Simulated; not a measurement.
Start of a relaxation of wurtzite ZnO, (0001) cell, strained to ZnO -2.0% (held in plane at the lattice of ZnO strained by -2 %):

```xyz
4
Lattice="3.2139 0.0000 0.0000 -1.6069 2.7833 0.0000 0.0000 0.0000 5.3679" Properties=species:S:1:pos:R:3 pbc="T T T"
Zn     0.0000     1.8555     0.0000
O      0.0000     1.8555     2.0183
Zn     1.6070     0.9278     2.6840
O      1.6070     0.9278     4.7023
```

The numbers are results of PBE (plane waves to 420 eV, PAW), not measurements. No spin–orbit coupling. Its k-point mesh 12×12×6, Fermi–Dirac width 0.01 eV.

Held fixed: cell quantities a, b, angles; free forces relaxed under 0.01 eV/Å.

Question: What does it relax into, and how much energy is released?

Answer: The energy falls by 0.006 eV, and the end has space group P6_3mc, which the start had and the run cannot lower.

```xyz
4
Lattice="3.2139 0.0000 0.0000 -1.6069 2.7833 0.0000 0.0000 0.0000 5.3895" Properties=species:S:1:pos:R:3 pbc="T T T"
Zn     0.0000     1.8555     0.0171
O      0.0000     1.8555     2.0094
Zn     1.6069     0.9278     2.7118
O      1.6069     0.9278     4.7041
```
